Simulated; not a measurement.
Structures of equal composition on the (100) surface of rock-salt TiC: Al on all Ti sites of the second plane; Al on all Ti sites of the top plane. The slabs share one bottom face, and each structure is named by its start. These are constructed structures in small cells; real faces may alloy, dewet or reconstruct in larger ones, and not all known structures of the face are among them. Slabs of about 13 Å with all that they carry, Fermi-Dirac smearing of 0.1 eV. Bottom of the slabs: a bare face, its two planes held. Relaxed from the named starts with such symmetry as they have, on meshes of like density; energies extrapolated to zero smearing; no spin-orbit coupling, no U. Spin-polarised runs, if any, are marked in brackets, and their order is one that fits the cell; the others ran without spin.

Host crystal: rock-salt TiC, a metal or without a clear band gap (PBE).

Calculation: PBE (plane waves to 420 eV, PAW).

Order them by energy per 1x1 cell (lowest first) at the level PBE.

Al on all Ti sites of the top plane (0.000 eV), Al on all Ti sites of the second plane (0.372 eV)
